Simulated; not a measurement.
Consider Ti vacancy in TiSi2 (Cmcm), neutral cell. The step: one Ti atom jumps into the vacancy from a nearby Ti site; the atom moves 3.30 Å along (0.00, 0.20, 0.51) of the unit cell; the moving atom starts with neighbours 2 Si at 2.60, 2 Si at 2.61, Si at 2.66, 2 Si at 2.68, Si at 2.69, 2 Si at 2.82; Ti at 3.30 Å and ends with 2 Si at 2.60, 2 Si at 2.61, Si at 2.66, 2 Si at 2.68, Si at 2.69, 2 Si at 2.82; Ti at 3.30 Å. A PBE band (plane-wave PAW, a 2×1×2 k-point mesh shifted by half a step along a and c, 72 host sites, 37 SCF runs with any check of the saddle's order, static, no finite-size correction) gives a forward barrier of 4.68 eV. The saddle point's order was not checked, and it lies on a symmetry element of the cell, where a band can be held. Forms of the defect that were not tried may lie lower.

Single points at the band's start and saddle point can refine it. Rough cost of one point, in units of the band's mean SCF on the same machine:

| Level | Cost of one point |
|---|---|
| PBE, a 3×2×4 k-point mesh shifted by half a step | about 6 |
| r2SCAN at 500 eV, a 2×1×2 k-point mesh shifted by half a step along a and c | about 3 |

Q: Which of these move the barrier by more than 0.1 eV, and how far does each move it?

A: PBE, a 3×2×4 k-point mesh shifted by half a step: +0.07 eV; r2SCAN at 500 eV, a 2×1×2 k-point mesh shifted by half a step along a and c: +0.21 eV. Each functional is compared with PBE at the same k-points.

The program is a quantum-chemistry and plane-wave code.
